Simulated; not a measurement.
## Defect calculation: O vacancy in ZrSiO4 (I4_1/amd)

All values below come from PBE, PAW (plane waves to 420 eV). The supercell holds 96 host sites (1×1×2 repeats of a cell of 48 atoms), with a 2×2×2 shifted k-point sampling for the final energies. Site at the start: the O site. Energies of charged states are corrected for periodic images (point charge plus alignment at distant sites). Dielectric constants: PBE linear response of the host. A cell of this size leaves errors of a few tenths of an eV.  Spin–orbit coupling is left out. Each state is the lowest found from its start.

Charges with a result: +2, +1, 0, −1. Others weren't obtained, and one of them could lie lower, also by skipping a charge.

| charge | moment (μB) | largest move off a lattice site (Å) | image correction with alignment (eV) |
|---|---|---|---|
| +2 | not spin-polarised | 0.86 | 0.18 |
| +1 | 1.0 | 0.83 | -0.03 |
| 0 | not spin-polarised | 0.24 | 0.00 |
| −1† | 1.0 | 0.28 | 0.18 |

† Not settled in this cell, so no level is given: charge −1: level within 0.1 eV of a band edge or past it.

Transition levels above the valence-band maximum: ε(+2/+1) = 3.25 eV; ε(+1/0) = 1.13 eV. On the lower envelope of the bound states, inside the gap: (+2/0) at 2.19 eV; the others aren't thermodynamic.

Flagged in the runs: a doubtful potential alignment, a host whose relaxation on this sampling wasn't shown to rest, a strain field that reaches the edge of the cell.

All states together cost around 3 core-hours (rough).
